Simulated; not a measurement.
Cell and atoms of amorphous Hf18O33N2:

```yaml
crystal:
  lattice:
    - [8.80429, 0.00000, 0.00000]
    - [0.00000, 8.80429, 0.00000]
    - [0.00000, 0.00000, 8.80429]
  atoms:
    - { symbol: Hf, position: [0.98813, 0.78569, 0.88542] }
    - { symbol: Hf, position: [0.75375, 0.99383, 0.64890] }
    - { symbol: Hf, position: [0.71873, 0.37434, 0.88194] }
    - { symbol: Hf, position: [0.85329, 0.58864, 0.54361] }
    - { symbol: Hf, position: [0.33735, 0.56927, 0.07909] }
    - { symbol: Hf, position: [0.04992, 0.11810, 0.99574] }
    - { symbol: Hf, position: [0.73870, 0.26742, 0.25054] }
    - { symbol: Hf, position: [0.87978, 0.59544, 0.18634] }
    - { symbol: Hf, position: [0.97267, 0.95017, 0.32492] }
    - { symbol: Hf, position: [0.35862, 0.18387, 0.27685] }
    - { symbol: Hf, position: [0.21929, 0.58312, 0.42506] }
    - { symbol: Hf, position: [0.60744, 0.91913, 0.02159] }
    - { symbol: Hf, position: [0.39629, 0.74449, 0.75352] }
    - { symbol: Hf, position: [0.18320, 0.03343, 0.60786] }
    - { symbol: Hf, position: [0.40376, 0.19432, 0.91262] }
    - { symbol: Hf, position: [0.07450, 0.45901, 0.82154] }
    - { symbol: Hf, position: [0.48983, 0.35532, 0.59443] }
    - { symbol: Hf, position: [0.57518, 0.80952, 0.36615] }
    - { symbol: O, position: [0.13573, 0.54644, 0.19506] }
    - { symbol: O, position: [0.99654, 0.71947, 0.37774] }
    - { symbol: O, position: [0.96426, 0.06243, 0.55743] }
    - { symbol: O, position: [0.44200, 0.96555, 0.85746] }
    - { symbol: O, position: [0.50334, 0.70436, 0.96442] }
    - { symbol: O, position: [0.50156, 0.98504, 0.22810] }
    - { symbol: O, position: [0.70689, 0.46978, 0.66619] }
    - { symbol: O, position: [0.26189, 0.09688, 0.08576] }
    - { symbol: O, position: [0.18952, 0.04583, 0.37309] }
    - { symbol: O, position: [0.57016, 0.84930, 0.59743] }
    - { symbol: O, position: [0.24490, 0.81790, 0.58554] }
    - { symbol: O, position: [0.19097, 0.29821, 0.92031] }
    - { symbol: O, position: [0.40029, 0.35426, 0.12484] }
    - { symbol: O, position: [0.62321, 0.17184, 0.02455] }
    - { symbol: O, position: [0.29812, 0.36536, 0.42012] }
    - { symbol: O, position: [0.88617, 0.77581, 0.67026] }
    - { symbol: O, position: [0.73367, 0.78747, 0.16429] }
    - { symbol: O, position: [0.88233, 0.41311, 0.34734] }
    - { symbol: O, position: [0.71195, 0.44170, 0.11074] }
    - { symbol: O, position: [0.64642, 0.18785, 0.70442] }
    - { symbol: O, position: [0.11168, 0.98286, 0.82260] }
    - { symbol: O, position: [0.06488, 0.49993, 0.59660] }
    - { symbol: O, position: [0.56505, 0.24709, 0.39569] }
    - { symbol: O, position: [0.75513, 0.96825, 0.40610] }
    - { symbol: O, position: [0.48332, 0.39988, 0.83912] }
    - { symbol: O, position: [0.91796, 0.13742, 0.18906] }
    - { symbol: O, position: [0.70024, 0.62263, 0.38299] }
    - { symbol: O, position: [0.01909, 0.87724, 0.09793] }
    - { symbol: O, position: [0.38864, 0.67854, 0.28316] }
    - { symbol: O, position: [0.79352, 0.94283, 0.88354] }
    - { symbol: O, position: [0.91655, 0.26117, 0.86572] }
    - { symbol: O, position: [0.40388, 0.57287, 0.59254] }
    - { symbol: O, position: [0.33361, 0.19543, 0.67140] }
    - { symbol: N, position: [0.90180, 0.56953, 0.93514] }
    - { symbol: N, position: [0.20755, 0.64725, 0.87815] }
```

Methods: PBE, scalar-relativistic without spin-orbit coupling; r2SCAN, scalar-relativistic without spin-orbit coupling; HSE06, scalar-relativistic without spin-orbit coupling. Neutral PBE cell, which sets geometry, pressure and energy: sampling: a 2×2×2 Γ-centred mesh; Fermi-Dirac width 0.02 eV; no spin polarisation. Exact exchange is cut at the faces of this 9 Å cell, which leaves hybrid gaps a finite-size error.

Preparation: random packing, a CHGNet melt and quench, and a DFT relaxation. O and N atoms were pushed apart during the dynamics, to hinder bonds among them. The hot cell started wider than the set density and was brought back towards it in steps. It is the lowest in DFT energy of 2 quenches. It is a model cell: composition and starting density were chosen by hand, and all elements were melted together. No dispersion term was used. The quench was far faster than any real one, so the model tends to hold more defects than a real film. One small periodic cell is one sample of the glass; other quenches scatter about these values. The volume was held where the preparation left it.

### Question
Give the pressure and the spacing of the highest filled and lowest empty levels.

### Answer

The pressure on a 2×2×2 Γ-centred mesh is 0.93 GPa and the largest force and stress component on that mesh (the relaxation ran on the zone centre alone) comes out as 0.09 eV/Å and 3.3 GPa. The gap on a 2×2×2 Γ-centred mesh (PBE) comes out as 3.66 eV. The gap at the zone centre (PBE) is 3.70 eV and the gap at the zone centre (r2SCAN) is 4.16 eV. The gap at the zone centre (HSE06) comes out as 5.10 eV.

### Question
At PBE and the zone centre, how localised are the states just below and above the Fermi level (participation number: the atoms over which a state spreads)?

### Answer
The highest filled state is spread over 10.3 atoms' worth, largest on N52, with weights by element (charge in smoothed Voronoi cells) O 0.57, N 0.34, Hf 0.09. The lowest empty state is spread over 16.2 atoms' worth, largest on Hf16, with weights by element (charge in smoothed Voronoi cells) Hf 0.60, O 0.31, N 0.10.

Bonds are counted up to Hf-Hf 3.34 Å, Hf-O 2.60 Å, Hf-N 2.71 Å, O-O 1.58 Å, O-N 1.64 Å, N-N 1.70 Å. Two cations that share two anions don't count as bonded, nor two that share one unless they lie closer than Hf-Hf 3.25 Å.

Added carriers, by PBE, scalar-relativistic without spin-orbit coupling on the zone centre alone. Charged cells keep the cell fixed and stand in a uniform background, with no image correction, at a width of 0.01 eV; where the count is odd the moment is locked at 1 μB, unless the neutral cell bore moments. Each starts from the undistorted neutral geometry alone. PBE's self-interaction favours spread-out carriers, so it can miss traps that a hybrid finds.

### Question
What happens at PBE when the cell takes an extra electron and the atoms relax?

### Answer
Relaxation lowers the charged cell by 0.29 eV. The largest moves are O25 0.29 Å, O49 0.24 Å, O30 0.21 Å, Hf3 0.20 Å. The level that holds the added charge spreads over 10.1 atoms' worth, most on Hf16 (weight 0.22): a partly localised carrier. Bonds broken: Hf3-O32. Made neutral again at that geometry, the cell lies +0.84 eV from the neutral start.

### Question
What happens at PBE when the cell takes a hole and the atoms relax?

### Answer
Relaxation lowers the charged cell by 0.42 eV. The largest moves are O30 0.36 Å, N52 0.30 Å, O31 0.28 Å, O37 0.25 Å. The level that was emptied spreads over 4.3 atoms' worth, most on N52 (weight 0.41): a localised (trapped) carrier, which neighbours of that atom can share. Bonds broken: Hf3-N52, Hf11-O29. Made neutral again at that geometry, the cell lies +0.90 eV from the neutral start.
